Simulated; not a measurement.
Consider Mg2Si (space group Fm-3m, No. 225; a = 6.338 Å).

One thing is altered: a hydrostatic pressure of 2.1 GPa.

Levels (PAW): r2SCAN (500 eV, no spin-orbit coupling); HSE06+SOC (420 eV, with spin-orbit coupling).

The geometry is relaxed with r2SCAN.

| Item | Value |
|---|---|
| r2SCAN band gap | 0.41 eV |
| r2SCAN valence-band top at Γ | 0.00, 0.00, 0.00 eV |

Task: Predict the band gap and valence-band top at Γ from HSE06+SOC.

Result: The band gap grows by 0.105 eV to 0.51 eV; the valence-band top at Γ (three highest Kramers pairs, from the VBM) changes from 0.00, 0.00, 0.00 eV to 0.00, 0.00, -0.04 eV. The threefold valence maximum splits by Δso ≈ 37 meV.

Single points use the geometry relaxed with r2SCAN. Their cutoffs differ, which shifts pressures a little. The hybrid gap comes from the SCF mesh plus the semilocal run's edge points and a few special points and is an upper bound. The spin-orbit shifts are approximate. Load acts through the strain it causes; cell and atoms are relaxed under it. Stability against distortions was not tested.
